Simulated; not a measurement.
Run on BiOF (P4/nmm, 6 atoms in the cell): zone-centre phonon calculation.

Method: LDA (PW92), default PAW files made with PBE (plane waves).

```xyz
6
Lattice="3.7547 0.0000 0.0000 0.0000 3.7547 0.0000 0.0000 0.0000 6.2125" Properties=species:S:1:pos:R:3 pbc="T T T"
Bi     0.0000     1.8773     4.9106
Bi     1.8773     0.0000     1.3019
O      0.0000     0.0000     0.0000
O      1.8773     1.8773     0.0000
F      1.8773     0.0000     4.0393
F      0.0000     1.8773     2.1732
```

Reference input (self-consistent single point, DFT, LDA (PW92), plane waves, default PAW files made with PBE): basis.ecutwfc = 420 eV; kpoints.mp_grid.grid = 7 7 4; hamiltonian.xc = lda; hamiltonian.pseudopotentials = {kind: paw} (the program's default PAW files); scf.occupations.method = fixed. This run's input differs from it in these lines:

```diff
@@ -24,6 +24,8 @@
     method: fixed
-output:
-  forces: true
-  eigenvalues: true
-  stress: true
+  convergence:
+    dr2_threshold: 1.0e-11 eV
+phonons:
+  method: dfpt
+  dielectric: true
+  rigid_motions: translations
```

Log, with long lists cut:

```
SCF iter   1: F=—  HF=-26870.196360 eV  |F-HF|=—  |Δ(HF+E_count)|=         —  Δρ=2.03e-2  dr2=3.04e-1  ethr=1.77e-3  ⟨swp⟩=5.1  Hψ=7422  notcnv=0  defer=235
all-band conjugate gradients solve this SCF's bands
preconditioner: auto → Resta (q_TF=auto, 2.532 Å⁻¹)
SCF iter   2: F=—  HF=-26870.125158 eV  |F-HF|=—  |Δ(HF+E_count)|=   7.12e-2  Δρ=6.65e-3  dr2=1.66e-2  ethr=5.44e-4  ⟨swp⟩=2.0  Hψ=3403  notcnv=0  defer=234
   [... lines left out ...]
SCF iter   7: F=—  HF=-26870.119815 eV  |F-HF|=—  |Δ(HF+E_count)|=   7.61e-6  Δρ=1.59e-5  dr2=2.00e-7  ethr=3.72e-9  ⟨swp⟩=1.9  Hψ=2330  notcnv=0  defer=101
SCF iter   8: F=—  HF=-26870.119815 eV  |F-HF|=—  |Δ(HF+E_count)|=   3.64e-8  Δρ=1.93e-6  dr2=4.78e-9  ethr=3.57e-10  ⟨swp⟩=2.3  Hψ=2767  notcnv=0  defer=101
SCF iter   9: F=—  HF=-26870.119815 eV  |F-HF|=—  |Δ(HF+E_count)|=   1.47e-9  Δρ=5.38e-7  dr2=2.47e-10  ethr=8.53e-12  ⟨swp⟩=2.0  Hψ=2821  notcnv=0  defer=101
SCF iter  10: F=-26870.119815 eV  HF=-26870.119815 eV  |F-HF|=1.82e-11  |Δ(HF+E_count)|=  6.18e-11  Δρ=8.56e-8  dr2=7.60e-12  ethr=1.00e-12  ⟨swp⟩=11.4  Hψ=14668  notcnv=0
SCF 1 converged in 10 iterations: F = -26870.119815 eV  dr2 = 7.60e-12
DFPT response loops at Γ: preconditioner auto → Resta (q_TF=auto, 2.532 Å⁻¹)  ε∞=4.4 (no band partly filled) …
── the response to a field inside a basis, on 8×8×4 k-points: an SCF that follows is theirs, and a resumed run solves both again ──
Crystal: 6 atoms, lattice volume = 87.582 Å³
Bands: 29, of which v1, the nominal top of the filled ones, is band 28 counted from 1 (27 counted from 0)
k-points: 20 of 256
Initial density: handed on by an earlier stage of this run
Initial wavefunctions: pseudopotential atomic-orbital guess (no wavefunctions were taken with the density)
Eigensolver: Dense (20 Hₖ)
   [... lines left out ...]
Free energy (F): -26870.119815 eV
Fermi energy:    8.371550 eV
   [... lines left out ...]
        -70.86      1            15.8130
        -36.17      2             0.0000
        121.85      2             0.0000
   [... 9 lines left out ...]
  optical modes at Γ + LO–TO along q̂ = [0.0000, 0.0000, 1.0000]:
      ω (cm⁻¹)  modes    IR ((D/Å)²/amu)
        -70.86      2            31.6259
        -36.17      2             0.0000
        121.85      2             0.0000
   [... 7 lines left out ...]
```

The run's two SCFs converged in 18 iterations in all, 10 of them in the first.

Summary of the result:
- Free energy E − TS (on the zero of these files): -26870.1198 eV
- Top of the valence band (on the code's own zero): 8.37 eV
- Gap on the k-point mesh: 3.08 eV
- Zone-centre frequencies (cm⁻¹; negative means imaginary): -71, -71, -36, -36, 0, 0, 0, 122, 122, 137, 157, 220, 318, 318, 405, 485, 485, 505
- ε∞ with the field response solved on 8×8×4 k-points, which may be far from converged in small-gap cells (xx, yy, zz): 5.34, 5.34, 4.43
- Born charges at this mesh (mean of the diagonal, e): Bi 4.28, Bi 4.28, O -2.48, O -2.48, F -1.80, F -1.80

The starting cell comes from a database of computed structures (which also holds hypothetical and non-ambient phases and stackings), without a prior relaxation at this level. Its lattice was rescaled by up to half a per cent. At this level the cell is under about 6 GPa of tension and the Bi atoms feel forces of 0.33 eV/Å, so the imaginary modes belong to this unrelaxed cell and don't show that relaxed BiOF is unstable. Spin-orbit coupling is off. The frequencies listed for the zone centre hold no LO-TO term.

Cost on one core of a shared machine: roughly 4 min.

Keys are those of the program.
